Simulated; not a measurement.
The reference is Mg in the hcp (Mg type) structure (space group P6_3/mmc, No. 194; relaxed with 0.1 eV smearing).

```
CELL_PARAMETERS angstrom
      3.19522     0.00000     0.00000
     -1.59761     2.76714     0.00000
      0.00000     0.00000     5.19658
ATOMIC_POSITIONS crystal
  Mg 0.66667 0.33333 0.75000
  Mg 0.33333 0.66667 0.25000
```

Cartesian axes are those of the cell as printed.

Computed with PBE/PAW, no spin-orbit coupling.

Before the change:

| Quantity | Value |
|---|---|
| Shortest interatomic distance | 3.187 Å |

Perturbation: biaxial strain +2.50 %, plane normal [001], relaxed out of plane (Cartesian); in-plane vectors clamped, the third vector and the atoms free.

### Question
Predict the new shortest interatomic distance.

### Answer
The shortest interatomic distance decreases by 0.007 Å, from 3.187 Å to 3.180 Å.

### Question
What does the calculation give for the in-plane stress after the change?

### Answer
The mean in-plane stress (compression positive) is -1.6 GPa.

Stability against distortions was not tested.
